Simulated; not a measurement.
```xyz
48
Lattice="2.5182 0.0000 0.0000 -1.2591 2.1808 0.0000 0.0000 0.0000 49.8281" Properties=species:S:1:pos:R:3 pbc="T T T"
C      0.0000     0.0000    -0.0027
C      0.0000     0.0000     1.5667
C      0.0000     2.9077     2.0859
C      0.0000     2.9077     3.6312
C      0.0000     1.4539     4.1475
C      0.0000     1.4539     5.6926
C      0.0000     0.0000     6.2125
C      0.0000     0.0000     7.7802
C      0.0000     1.4539     8.3034
C      0.0000     1.4539     9.8709
C      0.0000     0.0000    10.3910
C      0.0000     0.0000    11.9350
C      0.0000     2.9077    12.4545
C      0.0000     2.9077    14.0236
C      0.0000     0.0000    14.5431
C      0.0000     0.0000    16.0873
C      0.0000     1.4539    16.6067
C      0.0000     1.4539    18.1760
C      0.0000     0.0000    18.6953
C      0.0000     0.0000    20.2405
C      0.0000     2.9077    20.7569
C      0.0000     2.9077    22.3020
C      0.0000     1.4539    22.8218
C      0.0000     1.4539    24.3895
C      0.0000     2.9077    24.9128
C      0.0000     2.9077    26.4803
C      0.0000     1.4539    27.0003
C      0.0000     1.4539    28.5444
C      0.0000     0.0000    29.0639
C      0.0000     0.0000    30.6330
C      0.0000     1.4539    31.1525
C      0.0000     1.4539    32.6966
C      0.0000     2.9077    33.2161
C      0.0000     2.9077    34.7854
C      0.0000     1.4539    35.3047
C      0.0000     1.4539    36.8499
C      0.0000     0.0000    37.3663
C      0.0000     0.0000    38.9114
C      0.0000     2.9077    39.4312
C      0.0000     2.9077    40.9989
C      0.0000     0.0000    41.5222
C      0.0000     0.0000    43.0897
C      0.0000     2.9077    43.6097
C      0.0000     2.9077    45.1537
C      0.0000     1.4539    45.6732
C      0.0000     1.4539    47.2424
C      0.0000     2.9077    47.7619
C      0.0000     2.9077    49.3060
```

All values below come from PBE (plane waves to 420 eV, PAW). Spin–orbit coupling is left out; PBE gaps are too small against experiment. Its k-point mesh 9×9×1, Fermi–Dirac width 0.01 eV.

**Question.** Which polytype is this, and how does it compare with the cubic form?

**Answer.** C 24R (hcchhchc), stacking ACBABACABACBCBABCBACACBC, hexagonality 50 %, space group R3m (a stacking that need not occur in nature); +9.9 meV/atom against 3C, layer spacing over a = 0.8245 (ideal 0.8165).
